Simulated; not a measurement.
Input:

```xyz
2
Lattice="0.0000 2.6445 2.6445 2.6445 0.0000 2.6445 2.6445 2.6445 0.0000" Properties=species:S:1:pos:R:3 pbc="T T T"
Si     0.0000     0.0000     0.0000
Si     1.3223     1.3223     1.3223
```

Level of theory: PBEsol, finite-displacement electron-phonon coupling, linearised Boltzmann equation (plane waves, PAW, scalar-relativistic). Condition of this run: hydrostatic pressure 9 GPa (the target of the relaxation). How the cell was made: relaxed with this functional, without spin-orbit coupling, then loaded as said.

Task: What phonon-limited electron drift mobility does this give at 300 K?

Result: 1700 cm²/(V·s).

Scattering by harmonic phonons alone: no impurities, screening or carrier-carrier scattering, bands fixed at 0 K. On a mesh of half the divisions the mobility at 300 K comes out only slightly higher. The mesh was bound by memory.
